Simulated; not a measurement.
Reference: GaN (F-43m), PBEsol, rigid bands (plane waves, PAW, scalar-relativistic); axes and stresses refer to this cell.

```
CELL_PARAMETERS angstrom
      0.00000     2.24907     2.24907
      2.24907     0.00000     2.24907
      2.24907     2.24907     0.00000
ATOMIC_POSITIONS crystal
  Ga 0.00000 0.00000 0.00000
  N  0.75000 0.75000 0.75000
```

The electron conductivity mass comes out as 0.167 mₑ and the Seebeck coefficient, p-type 1e19 cm⁻³ is 433 μV/K. The hole conductivity mass is 0.93 mₑ.

Question: Change: functional PBE, cell relaxed with it. What happens to electron conductivity mass, Seebeck coefficient, p-type 1e19 cm⁻³, hole conductivity mass?

Answer: electron conductivity mass shrinks to 0.154 mₑ; Seebeck coefficient, p-type 1e19 cm⁻³ moves little, to 436 μV/K; hole conductivity mass increases to 0.97 mₑ.

Question: Change: functional r2SCAN on the same cell. What happens to electron conductivity mass, Seebeck coefficient, p-type 1e19 cm⁻³, hole conductivity mass?

Answer: electron conductivity mass goes up to 0.182 mₑ; Seebeck coefficient, p-type 1e19 cm⁻³ moves little, to 432 μV/K; hole conductivity mass moves little, to 0.93 mₑ.

Masses are for dilute carriers at 300 K, harmonic means over directions unless an axis is named. Seebeck coefficients are for the stated density at 300 K, with one relaxation time for all states and whether or not that doping can be reached. Spin-orbit coupling is left out unless a row names it. 

GaN (F-43m) is not the form stable at room temperature and pressure; it is a metastable, high-pressure, high- or low-temperature or hypothetical form.
